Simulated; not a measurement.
Surface energy of the (30-31) surface of hcp Mg in its 1x1 cell, outermost plane spacing 0.45 Å in the ideal cut, worked from total energies, which count from the potentials' own zero.

Level of theory: PBE (plane waves to 420 eV, PAW).

Set-up: 24 atoms, 10.5 Å thick at the start (thin: gaps and levels are the slab's own); mesh 12x3x1; 0.1 eV smearing; dipole correction on; all atoms relaxed; held to the part of the start's symmetry that mesh and held atoms allow; no spin, no spin-orbit, no U.

```tsv
quantity	value
slab, Mg24	-46167.2511 eV
bulk cell, Mg2, on the slab's in-plane mesh	-3847.6034 eV
area of one face	50.488 Å²
```

Q: What surface energy follows, as the mean over the slab's two faces?

A: the slab holds N = 12 bulk cells, so E(slab) − N·E(bulk) = 3.990 eV. Divided by 2A = 100.98 Å² this is 39.5 meV/Å², and with 1 eV/Å² = 16.02 J/m², γ = 0.63 J/m².
